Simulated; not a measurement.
The reference is Zr in the hcp (Mg type) structure (space group P6_3/mmc, No. 194; relaxed with 0.1 eV smearing).

```
Zr
1.0
    3.23041     0.00000     0.00000
   -1.61520     2.79762     0.00000
    0.00000     0.00000     5.17879
Zr
2
Direct
  0.66667   0.33333   0.75000
  0.33333   0.66667   0.25000
```

Cartesian axes are those of the cell as printed.

Method: Kohn–Sham DFT with the PBE functional, run with PAW and 420 eV plane waves, scalar-relativistic without spin-orbit coupling.

Strains are applied to the cell and any free atomic positions relax.

One change was made to it. Results:

```json
[
 {"quantity": "energy relative to the base (free energy F)", "base": "0 meV/atom", "after": "+7.8 meV/atom"},
 {"quantity": "shortest interatomic distance", "base": "3.191 Å", "after": "3.139 Å"}
]
```

Task: Which of these changes matches the shifts?
A. uniaxial strain ε_zz = +3.00 %
B. uniaxial strain ε_zz = −2.00 %
C. uniaxial strain ε_zz = −2.50 %

Result: C, uniaxial strain ε_zz = −2.50 %. For comparison, the energy relative to the base in the other runs: uniaxial strain ε_zz = +3.00 % gives +10 meV/atom; uniaxial strain ε_zz = −2.00 % gives +4.9 meV/atom.

No phonon test of stability was made. All final runs are without spin polarisation.
